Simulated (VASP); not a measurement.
## Mg2Si: energy against strain

Mg2Si (antifluorite, Fm-3m, 21.438 Å³/atom and stress up to 0.01 GPa in the relaxed cell, cube axes along x, y and z) under an equal strain ε along x and y, with z held. PBE in VASP (plane waves, PAW), 480 eV, 8×8×8 Γ-centred mesh, Gaussian smearing 0.05 eV; ions are relaxed, or left where forces stay under 0.02 eV/Å, within the symmetry of each cell.

Here s stands for strain and y for E less E0.

```
strain (%)  E less E0 (meV/atom)
----------  --------------------
-1.50                       4.37
-1.00                       1.91
-0.50                       0.47
0.00                        0.00
0.50                        0.47
1.00                        1.85
1.50                        4.11
3.00                           ?
```

Fit y of the 7 rows that show it with a parabola. Least squares gives y = -0.002 - 0.0643·s + 1.8848·s². Residuals (row less fit): 0.035, -0.037, -0.031, 0.002, 0.033, 0.032, -0.032; standard error 0.041 (degrees of freedom: 4). Twice the quadratic coefficient over the volume, 2 × 1.8848 meV × 10⁴ × 0.1602 / 21.438 Å³, is the elastic constants 2(C11 + C12) = 282 ± 3 GPa (± standard error of the fit, which holds the terms cut off).

Estimate the missing y (s = 3.00); what did the run itself give?

y = -0.002 - 0.0643 × 3.0 + 1.8848 × 3.0² = 16.768 meV/atom. The calculation gives 15.84 meV/atom, 0.928 meV/atom below the prediction (5.9 % of the range of y in the table). The row lies outside the fitted rows, so this is an extrapolation. From the scatter of the fitted rows alone, a prediction at this place has a standard error of 0.156 meV/atom, so the miss is 5.9 times that.

A polynomial of degree 3 through the 12 other runs of the series gives 15.83 there, so most of the miss is curvature that the fit leaves out. This level leaves no gap over 0.05 eV at strain 3.00 %. Rows are the converged runs of the series near zero and its far end, less any whose ions stayed unrelaxed beside relaxed ones; series whose fitted rows scatter by over a few per cent of the range, as at a crossing or softening among them, aren't shown in this form. Most that stay on the fit to the last digits aren't either.
